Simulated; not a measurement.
We consider rutile FeF₂, described by r²SCAN (plane waves, PAW).

Run with plane-wave cutoff 560 eV, 12×12×16 k mesh (along the axes of the cell as run), Fermi–Dirac smearing 0.05 eV, spin-polarised with parallel moments, scalar-relativistic PAW data made under PBE.

Properties against volume:

Shape and atoms are relaxed at each volume.

```tsv
V (Å³/atom)	P (GPa)	direct gap at Γ (eV)	smallest gap on the k mesh (eV)	c (Å)
11.588	4.91	1.559	1.101	3.323
11.830	2.32	1.559	1.096	3.332
12.071	-0.01	1.560	1.093	3.342
12.313	-2.11	1.560	1.093	3.353
12.554	-3.99	1.546	1.096	3.365
```

The fundamental gap (1.09 eV at the equilibrium volume, on the SCF mesh) lies elsewhere than Γ–Γ.

Measured, for comparison: band gap 3.4 eV (temperature not stated, not corrected to a static lattice; as tabulated in Kim et al. (2020), doi:10.1038/s41597-020-00723-8).

Note: the parallel (ferromagnetic) order was assumed, whereas real FeF₂ is antiferromagnetic at low temperature, so the gaps here are not those of its true magnetic ground state; the relaxation could not lower the start's symmetry, so the cell can be a saddle point above a distorted one; without U or exact exchange, gaps and moments of open d shells tend to come out too small.

The program is a quantum-chemistry and plane-wave code.
